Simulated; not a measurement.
MgCO3 (R-3c, No. 167) was calculated with LDA (plane waves, PAW).

Numerical settings: plane-wave cutoff 520 eV, 10×10×10 k mesh, Fermi–Dirac smearing 0.01 eV, scalar-relativistic PAW data made under PBE.

Cell (measured lattice):

```yaml
crystal:
  lattice:
    - [2.31750, 1.33801, 5.00633]
    - [-2.31750, 1.33801, 5.00633]
    - [0.00000, -2.67602, 5.00633]
  atoms:
    - { symbol: Mg, position: [0.50000, 0.50000, 0.50000] }
    - { symbol: Mg, position: [0.00000, 0.00000, 0.00000] }
    - { symbol: O, position: [0.02780, 0.75000, 0.47220] }
    - { symbol: O, position: [0.97220, 0.25000, 0.52780] }
    - { symbol: O, position: [0.75000, 0.47220, 0.02780] }
    - { symbol: O, position: [0.25000, 0.52780, 0.97220] }
    - { symbol: O, position: [0.47220, 0.02780, 0.75000] }
    - { symbol: O, position: [0.52780, 0.97220, 0.25000] }
    - { symbol: C, position: [0.75000, 0.75000, 0.75000] }
    - { symbol: C, position: [0.25000, 0.25000, 0.25000] }
```

**Question.** Give the computed band gap, smallest direct gap on the k points sampled and Γ–Γ gap.

**Answer.** 
- band gap: 4.90 eV (indirect)
- smallest direct gap on the k points sampled: 5.57 eV
- Γ–Γ gap: 5.73 eV

Note: cell and atoms aren't relaxed at this level (pressure -5.7 GPa).

The computed numbers hold no vibrational or temperature effects.

The result took around 60 core-seconds (rough).
